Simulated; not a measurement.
## YSi2 (1 0 0) on silicon (1 1 0) (film strained to the substrate, started from cuts of the bulks and a machine-learned relaxation)

A periodic stack without vacuum, YSi2 (1 0 0) on silicon (1 1 0) (film strained to the substrate, started from cuts of the bulks and a machine-learned relaxation): substrate slab Si48, film Y12Si24, surface cells [[0, -1], [3, -1]] and [[0, -1], [4, -1]], film strained by -1.9 and -0.2 %, outermost planes Si/Si and Si/Si as cut, which need not be the usual terminations and can put a slab off its formula.

The film is YSi2 of the hexagonal AlB2 type with every silicon site filled, an idealised form: real hexagonal yttrium silicide has silicon vacancies. The barriers belong to this film on a thin silicon slab of eight atomic planes.

The start was prepared with a machine-learned potential, and the result is one local minimum, with the in-plane cell held and forces under 0.04 eV/Å; the film can end far from its bulk form.

Calculation: PBE (plane waves to 420 eV, PAW). Spin–orbit coupling is left out; the runs are not spin-polarised; PBE gaps are too small against experiment. Its k-point mesh 7×2×1, Fermi–Dirac width 0.05 eV.

- interface area: 63.5 Å²
- period: 26.38 Å
- gaps between the outermost planes at the two interfaces: 1.29 and 1.29 Å
- Si–Si contacts across the interfaces within 1.22 times the sum of covalent radii: 12, mean 2.44 Å
- Si–Y contacts across the interfaces within 1.22 times the sum of covalent radii: 10, mean 3.13 Å
- hole barrier (PBE): 0.31 eV
- electron barrier (PBE): 0.30 eV

```
CELL_PARAMETERS angstrom
      3.86759     0.00001    -0.04886
      3.86769    16.41001    -0.03650
     -1.63134     0.02035    26.40477
ATOMIC_POSITIONS crystal
  Si 0.57429 0.17821 0.10412
  Si 0.25741 0.50312 0.11017
  Si 0.93917 0.83459 0.09711
  Si 0.99006 0.26010 0.10663
  Si 0.67144 0.58374 0.10843
  Si 0.35367 0.91908 0.09739
  Si 0.20340 0.02256 0.03431
  Si 0.88199 0.34346 0.03323
  Si 0.58563 0.65143 0.03015
  Si 0.62507 0.10742 0.02637
  Si 0.27061 0.43007 0.03392
  Si 0.99282 0.73605 0.02947
  Si 0.66335 0.16969 0.24866
  Si 0.33066 0.50600 0.25316
  Si 0.99608 0.83807 0.24764
  Si 0.08193 0.25269 0.25210
  Si 0.74739 0.58870 0.25107
  Si 0.41181 0.92177 0.24685
  Si 0.29205 0.00270 0.17201
  Si 0.95728 0.33885 0.18092
  Si 0.62848 0.67309 0.17769
  Si 0.70695 0.08734 0.17396
  Si 0.37686 0.41986 0.18212
  Si 0.04474 0.75600 0.17376
  Si 0.74030 0.17280 0.39538
  Si 0.41031 0.50179 0.40131
  Si 0.06467 0.83837 0.39210
  Si 0.16082 0.25564 0.39942
  Si 0.82267 0.58654 0.39920
  Si 0.48309 0.91938 0.39082
  Si 0.36499 0.00592 0.31989
  Si 0.03584 0.33799 0.32550
  Si 0.70247 0.66927 0.32447
  Si 0.78401 0.08859 0.32202
  Si 0.45238 0.42162 0.32627
  Si 0.11739 0.75237 0.32100
  Si 0.85188 0.14943 0.54322
  Si 0.45621 0.52184 0.53884
  Si 0.14008 0.84294 0.53943
  Si 0.25843 0.23435 0.54428
  Si 0.88679 0.60701 0.54687
  Si 0.53025 0.92898 0.53867
  Si 0.43707 0.00254 0.46265
  Si 0.13530 0.33322 0.47637
  Si 0.75950 0.67735 0.46885
  Si 0.85293 0.08312 0.46457
  Si 0.54876 0.41792 0.47619
  Si 0.17317 0.75920 0.46631
  Y  0.10602 0.64162 0.65575
  Y  0.86785 0.89562 0.64665
  Y  0.61729 0.15238 0.65397
  Y  0.38625 0.39670 0.66529
  Si 0.49139 0.77333 0.68790
  Si 0.26531 0.02252 0.68445
  Si 0.04067 0.27020 0.70321
  Si 0.75295 0.52253 0.70464
  Si 0.47972 0.74837 0.60034
  Si 0.23003 0.03340 0.59583
  Si 0.93472 0.28479 0.61535
  Si 0.79670 0.50992 0.61671
  Y  0.31274 0.52124 0.79282
  Y  0.05600 0.77295 0.78031
  Y  0.80369 0.02210 0.78050
  Y  0.56213 0.27306 0.79254
  Si 0.71443 0.63870 0.83286
  Si 0.45350 0.89629 0.82247
  Si 0.19831 0.15411 0.83126
  Si 0.96314 0.39915 0.83964
  Si 0.65356 0.65389 0.74229
  Si 0.40851 0.89926 0.73317
  Si 0.16571 0.13965 0.74061
  Si 0.91936 0.39599 0.75024
  Y  0.51017 0.39534 0.92631
  Y  0.25301 0.65214 0.91922
  Y  0.00680 0.89639 0.90717
  Y  0.73886 0.14112 0.91767
  Si 0.91765 0.53580 0.97757
  Si 0.60614 0.78460 0.95723
  Si 0.46949 0.00877 0.95666
  Si 0.16616 0.24828 0.97297
  Si 0.87120 0.52145 0.88920
  Si 0.62471 0.76982 0.86940
  Si 0.33539 0.02256 0.86865
  Si 0.09165 0.27320 0.88526
```
